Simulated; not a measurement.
Structure of molten carbon (C$_{192}$) (periodic cell): The frame is taken from the liquid, at a set temperature of 4500 K (mean kinetic temperature of the stretch 4482 K), run with the CHGNet potential and a short-range wall. The volume is set by the preparation, not predicted. It is a model cell: composition and starting density were chosen by hand, and all elements were melted together. Levels lie close to the Fermi energy in this frame, and no moments were tried. The stretch lasted under a few ps.

```xyz
192
Lattice="12.1198 0.0000 0.0000 0.0000 12.1198 0.0000 0.0000 0.0000 12.1198" Properties=species:S:1:pos:R:3 pbc="T T T"
C      2.7694     3.3419     3.3307
C      7.4950    11.0487     3.4524
C     10.3744     5.6422     4.4684
C      7.7156    10.4428     4.4984
C     10.9279     1.3716     2.5806
C      1.0263     9.3570     0.6186
C     10.1385     2.1597     4.4429
C      2.5163     1.1663     0.0912
C      7.1779    10.7854    11.6991
C      7.3424     9.9614     2.7531
C      7.1511     1.5365     7.8349
C      2.9934    12.0428    11.8596
C     10.1726     8.5391    10.9485
C      5.4366     3.1849     8.6371
C      7.5782     4.3483     5.3568
C      2.2433    10.6322    11.4278
C      7.3348     3.7696    10.5744
C      1.8198     4.3913     3.4154
C      8.4588    10.7368     8.9382
C      4.3191    11.7810    10.6998
C      6.2521     3.6608     9.4941
C      6.3721     3.6250     4.7529
C     11.2197     3.7590    11.6753
C      1.2402     0.4195     9.1034
C     12.1037     5.2292     1.7216
C      1.7841     4.7756     0.3775
C     10.7863     4.8684    10.9008
C      0.0103     2.7171    11.0752
C      4.1626     2.7548     0.0378
C      5.5297     4.8127     6.5605
C     11.9156     2.3830     1.8880
C      2.1402     8.3874     5.4624
C      0.7299     7.7408     4.8798
C      5.6599     0.0945     7.9151
C      2.3892     3.5993     0.2784
C      2.9546     8.4157     4.4315
C      1.6429    10.8046     6.4938
C      9.7808    10.3802     7.5393
C      1.1153     2.5576     1.6601
C     12.0835     5.8382     8.2414
C      2.7695     9.4542    10.2774
C     11.9015    11.5028    11.3003
C     10.6914     4.2767     9.4765
C      4.9970     8.5425     7.2656
C      8.2808     1.7912     1.7331
C      6.7410     0.6673    10.1161
C      9.5220     9.8819     8.6998
C      1.5007     1.0947     5.6862
C     10.0248     5.9751     0.4248
C      8.0120     6.1855     9.7121
C      0.2535    10.3001     6.3307
C      5.7378     9.4521     2.6043
C      5.2249     7.1857     6.8374
C      5.6909     5.0977     1.2134
C      2.3308     4.3418     6.5373
C      1.2923     9.4605     3.5716
C     11.4421     9.6306     2.4436
C      0.3518     1.5964     5.2029
C     10.9272     7.7007     1.6433
C      6.7879     3.4770     3.1528
C      2.3628     2.0313     2.0890
C     11.1212     0.0268     2.7784
C      9.0014    11.9681    11.8992
C      5.7177     9.0059     6.0611
C      9.6484     1.6183     1.7179
C     11.4143    11.1227     1.8967
C      9.4691     7.8873     1.7108
C      2.6507     2.4893    11.8370
C      7.4979    11.8317    11.0039
C      2.5554     9.9222     3.9941
C      1.5459     8.1866     0.3766
C     10.7037     7.5381    10.5247
C      2.3302     6.1398     0.1116
C      7.4349     8.6100     9.9309
C      8.2028     8.9904     1.6651
C      8.3886     2.5750     7.7096
C      1.2400     3.2189     6.4403
C      0.3900     7.0630     7.8810
C      0.0477     4.8327     9.2377
C      4.0843     7.6191     3.9532
C      6.5503     5.8063     0.0765
C     11.1790     8.7791     6.6368
C      5.5095     8.6864     8.6054
C      6.2155     1.2581     8.9310
C      4.2965     7.2524     2.7404
C     11.3359     1.2889     4.3705
C      0.8546    10.4021    11.7449
C      4.0592     3.0846     8.1416
C      3.6007    11.7110     9.5262
C      8.4639    11.9502     6.2161
C      5.4760     0.3563    11.0438
C      8.7213    11.0681     5.2870
C      5.9767     0.2762     6.4811
C      8.5347     9.8899     0.2848
C      7.4450     6.8368     0.7074
C      3.4136     6.5763     6.3277
C     11.3860     1.3210    10.8175
C      1.8625     2.2172     9.4831
C      6.8232     5.3508     6.1715
C     10.2105    12.0357    11.6401
C      3.8505    10.8927     3.5309
C     10.8177    11.9861     4.2576
C     10.3558     2.5794     9.7334
C      2.0747     8.9955     7.9123
C      8.9658     2.4767     6.6624
C      8.9966     6.9092     0.7806
C      6.9556     9.1105     5.7859
C      2.7005     5.5776     5.8450
C      9.6075     8.6289     8.7539
C      2.3062     8.1724    11.0403
C      9.9055     5.1269     8.4738
C      6.1155     1.0484     3.4684
C     11.5176     6.0767     3.6529
C      5.9404     8.2805     9.9121
C      7.1788     0.5408     6.4974
C      5.7756    10.9861     0.5008
C      1.9835     9.9472     9.0787
C      5.1276     1.2216     4.5624
C      4.3497    11.7905     7.9825
C     10.3618    11.0486     5.1463
C      9.2579     9.3192    11.4554
C      1.9633    11.8647     5.5726
C      4.2261     6.2959     7.3909
C      4.1780     5.0449     1.0746
C     10.7472     5.6843     7.4676
C     10.5829     6.2718    11.2782
C      8.7223     5.2679     9.2390
C      1.6853     7.3452     9.8244
C      3.7598     6.2782     0.4411
C      4.9795     8.2136     0.4147
C      2.2440     0.6099     2.4834
C     11.0625     5.2326     5.7410
C      0.1463     0.4738    10.4118
C      7.5028     2.8231    11.8777
C      3.7372     8.9320    10.8851
C      2.9578     0.1314     3.4097
C      5.2697     3.9712     5.3711
C      1.7061     5.3357     4.5831
C      3.7370     3.7338     4.7370
C      9.5525     7.2743     7.3640
C      4.3637     7.3667     1.2212
C     10.4093     4.9101     1.4039
C      6.7846     7.9102     5.5076
C      9.7607     2.3878     5.6473
C      5.1844    10.6104     3.2923
C      3.2650     2.9917     6.8866
C      0.7294     6.2269     4.2808
C      6.4404     7.9816     3.8227
C      2.2055     2.2999     6.0601
C      3.6020     2.9181     2.1855
C      8.8956     5.8071     4.3980
C      4.4960     2.5767     5.0276
C      8.2826     2.3274     0.5230
C     10.7811    10.2660     6.4592
C      8.1927     6.1416     3.4860
C     10.7512     2.6655     1.2223
C     11.1710    11.3003     0.2787
C      7.3001     7.6755     1.7720
C      6.5687     6.8328     6.3999
C      5.1229     0.0936     5.4930
C     10.2992     3.6785     0.5138
C      9.0469     2.6599     9.0335
C      2.0060    11.5058     9.2387
C      5.1375     8.2090     3.1435
C      4.8559     8.2793    10.9749
C      6.3166     5.9904     9.5479
C      7.0804     6.9049     2.8274
C      5.5283     9.3591     1.1153
C      6.3788    11.7405     3.0069
C      1.2961     4.7693     1.9594
C      0.2239     7.8490     6.5298
C     10.3257     8.0992     7.6379
C      6.6011     5.2399    10.8695
C      8.5232    11.4246     7.6119
C      3.6998     3.6474     1.0309
C     10.9193     3.8881     5.6741
C      5.5739     0.2471     0.5065
C     11.4154     6.6079     2.1240
C      6.7632     2.0281     2.6528
C      6.6102     4.5931     2.1116
C      4.0952    11.7301     6.4979
C      2.3827     9.2601     6.6981
C      8.5179     3.9001     9.9177
C      7.9320     9.8425    10.0217
C      0.3510     9.9858     3.1288
C     12.0843     2.9399     5.8639
C      8.1884     7.5849     9.1638
C      1.1502     3.2760    10.5075
C      1.5329     7.5516     8.4210
C      1.0234     4.6127    10.3507
C      1.4014     6.0272    10.7217
C      2.9328     2.3728     8.8094
```

Calculation: PBE-D3(BJ), scalar-relativistic without spin-orbit coupling (plane waves to 420 eV, PAW). Sampling: one k-point at (1/4, 1/4, 1/4); Fermi-Dirac width 0.1 eV; no spin polarisation. One k-point is coarse where levels lie close to the Fermi energy, as here: forces can move by some tenths of an eV/Å on a denser mesh.

### Question
What static pressure (without the ions' kinetic part) does the frame have on this sampling and cutoff?

### Answer
2.88 GPa

### Question
Give the forces on the atoms.

### Answer

```
atom     Fx      Fy      Fz
----  -----  ------  ------
C1     2.19    3.75    2.67
C2    -2.76    7.33   -7.56
C3     1.51    1.91    0.93
C4     5.13   -3.83    9.97
C5     2.33    0.74   -0.01
C6    -1.58    0.97   -2.03
C7     1.59   -1.56   -0.55
C8     0.06   -2.01   -1.56
C9    -2.91   -6.31    3.98
C10    2.28  -11.04   -4.76
C11    4.10    1.06   -1.69
C12    0.36   -3.94   -3.32
C13   -2.48    4.76    3.22
C14   -2.04   -0.30    0.21
C15   -2.24    2.01    0.05
C16    0.18    4.33    0.84
C17   -5.80   -0.82    3.58
C18    1.65    0.48   -1.97
C19   -3.03    0.69    1.93
C20   -3.31    3.41    0.07
C21   -0.26    0.45    0.58
C22    9.63    2.16   -5.99
C23    0.85    0.54   -3.40
C24   -5.10    5.88    5.05
C25   -3.78    2.87    0.17
C26   -1.84    4.04    5.25
C27    1.31    2.30   -3.52
C28   -2.52    0.38    1.49
C29    0.62   -1.74   -3.86
C30   -0.44   -0.34   -0.97
C31   -1.50   -3.05   -0.03
C32   -1.58   -2.96    4.55
C33    2.58   -0.99    4.79
C34   -2.64    2.05    1.53
C35   -1.35    2.87    2.43
C36    4.63    1.95   -3.23
C37   -2.76   -2.71   -2.80
C38    1.40    6.59   -6.41
C39   -0.31    1.55    0.41
C40   -4.04   -2.12   -1.29
C41   -8.96    6.34   -1.20
C42    9.05   -6.05   -0.66
C43    3.76    0.20    0.40
C44    3.69    1.16    2.05
C45   -0.53   -0.70    3.24
C46   -3.20   -2.28    6.07
C47    1.02    3.84    2.10
C48    3.42   -1.86   -0.68
C49   -0.61    2.29    0.55
C50   -6.24    8.21   -1.17
C51    0.76    1.70    1.97
C52   -1.98    0.91   -1.95
C53    0.58   -3.00    4.32
C54    1.84    0.05   -0.27
C55    0.28   -3.06    0.11
C56   12.55   -0.85    5.36
C57   -2.38    3.15   -3.54
C58   -6.58    3.64   -0.28
C59   -3.32    4.28    1.21
C60   -3.29    0.20   -1.73
C61   -1.25   -2.76    1.16
C62   -1.10   -5.31    1.73
C63   -8.16   -0.03   -2.59
C64   -3.41    3.74    3.23
C65    4.35    2.23    4.14
C66   -2.76   -2.33   -3.43
C67    0.62    0.83   -2.55
C68    3.78   -6.96   -3.24
C69    6.20    7.46   -2.74
C70    3.98   -3.38   -2.04
C71    1.70   -1.10   -3.83
C72    2.44   -6.95   -0.20
C73   -2.50   -1.14   -3.70
C74   -2.19   -4.63   -3.13
C75    0.39    1.20    1.65
C76   -5.89   -3.48    9.76
C77    0.40    5.23   -1.98
C78    3.02    1.12   -4.18
C79   -0.44   -0.22   -0.01
C80   -5.73    2.74    5.23
C81    0.46    0.79    2.91
C82    1.88   -3.00    1.21
C83   -0.77   -0.25   -0.86
C84    3.14   -3.47   -4.74
C85    0.49   -2.55  -10.37
C86   -0.92    0.53    0.34
C87    2.49    0.19    0.09
C88   -2.51   -3.84    1.69
C89   -0.33    0.15   -6.01
C90   -4.52    3.59    5.68
C91    1.14    0.02    0.85
C92    3.35   -3.35   -2.60
C93   -4.00   -1.65    2.28
C94   -4.56    1.05    2.36
C95    3.41   -2.75   -5.00
C96   -1.61    0.68   -0.09
C97   -2.98    9.73   -0.29
C98   -1.85   -0.99    0.58
C99   -1.93    1.63    1.51
C100   3.10    1.91    3.02
C101  -5.21    0.96    0.05
C102   1.33    0.39   -2.24
C103  -2.75    1.10   -2.42
C104  -2.24   -2.22    7.72
C105   4.56   -0.37   -8.10
C106  -3.26   -0.01    0.66
C107   3.70   12.21    0.02
C108  -5.57   -5.14   -2.89
C109  -0.64   -9.59    1.59
C110  -1.36    0.73   -1.42
C111   0.79   -1.58    0.61
C112  -0.25   -0.38   -0.84
C113  -2.28    0.46   -1.58
C114  -2.39    0.97   -1.19
C115  10.66    4.96    3.16
C116   2.91   -3.87   -0.55
C117   1.94    0.55   -1.03
C118  -0.63    1.51   -1.38
C119  -1.15   -0.91    0.89
C120  -2.65   -1.96    1.46
C121   0.04    0.52   -2.58
C122   2.70   -0.22    3.73
C123   3.79   -1.04   -1.52
C124   4.21    1.08   -1.26
C125  -1.02   -0.63   -0.38
C126   1.37   -2.99   -1.55
C127   3.84   -9.09   -1.85
C128   1.24   -3.64    5.24
C129  -2.82   -3.58    2.54
C130   3.05    4.73   -0.33
C131   1.18    2.57    1.12
C132  -3.47    0.14    1.92
C133   3.32   -6.87   -4.33
C134  -3.46    4.28   -7.63
C135   2.34   -4.86    1.41
C136   3.51   -4.63    0.04
C137  -5.39    0.44    2.00
C138   1.23    0.93   -2.19
C139   2.81   -4.68   -1.72
C140  -8.63  -12.80   -4.70
C141  -3.60   -4.45    1.20
C142   1.42    0.09   -2.60
C143  -1.09   -8.92   -6.21
C144  -2.83    1.82    1.77
C145  -0.60    4.04   -1.88
C146  -0.13    2.10   -1.22
C147  -1.78    4.16    2.39
C148   2.88   -5.85    0.84
C149   0.50   -2.19    4.73
C150  -3.74   -2.55    4.05
C151   6.14   -3.58    3.24
C152   0.35   -0.62    0.17
C153  -1.18   -0.02    0.28
C154   2.68    0.29   -2.72
C155  -6.54    4.17   -6.14
C156  -3.50   -4.78    2.01
C157  -2.57    3.24    3.44
C158  -0.49    2.24   -4.54
C159  -0.18   -3.79   -1.04
C160  -5.77   -1.00    1.78
C161   0.15    1.32    1.57
C162   0.96    2.16    2.40
C163   6.46   -5.45    0.37
C164   6.41    3.58    5.38
C165   4.66   -0.58    1.45
C166   1.52   -2.05    2.65
C167   1.55    0.80    9.31
C168   0.02    4.27   -0.39
C169  -5.13    3.36    2.70
C170  -1.90   -1.41    1.31
C171  -5.17    1.15   -3.13
C172   8.62   10.79    3.61
C173   2.31    1.77    0.37
C174   5.13   -2.70    0.35
C175   1.26    4.59    0.64
C176   5.25   -4.27    0.51
C177  -1.03   -1.42   -1.65
C178   4.25   -4.05    4.01
C179   3.38    1.60    1.68
C180  -1.66   -3.59    2.47
C181  -3.20    1.05   -1.45
C182  -1.68    2.90   -6.21
C183   3.40    0.70   -4.71
C184  -0.90    4.40    0.68
C185  -8.26    2.03   -2.85
C186   0.67    0.75   -0.47
C187   1.68    2.91    2.62
C188  -0.65   -7.68   -1.61
C189   3.09    4.75    4.04
C190  -0.37    8.36   -3.93
C191   3.84    0.53   -0.63
C192   5.14    3.30   -1.62
```
(forces in eV/Å)
